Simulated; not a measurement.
**ZrSiO4 (I4₁/amd, No. 141): Voigt–Reuss–Hill bulk modulus by level of theory**

No measured value is used here.

```json
[
 {"level (code)": "LDA", "value (GPa)": "236", "cell (Å³/atom)": "10.65"},
 {"level (code)": "PBE", "value (GPa)": "204", "cell (Å³/atom)": "11.19"},
 {"level (code)": "PBEsol", "value (GPa)": "220", "cell (Å³/atom)": "10.90"},
 {"level (code)": "r²SCAN", "value (GPa)": "226", "cell (Å³/atom)": "10.95"}
]
```

Each level is taken at its own relaxed cell. Cutoffs differ between the levels. The program's density-functional and Hartree–Fock values are scalar-relativistic unless marked +SOC, with PAW data made under PBE.

The program is a code for electronic structure.
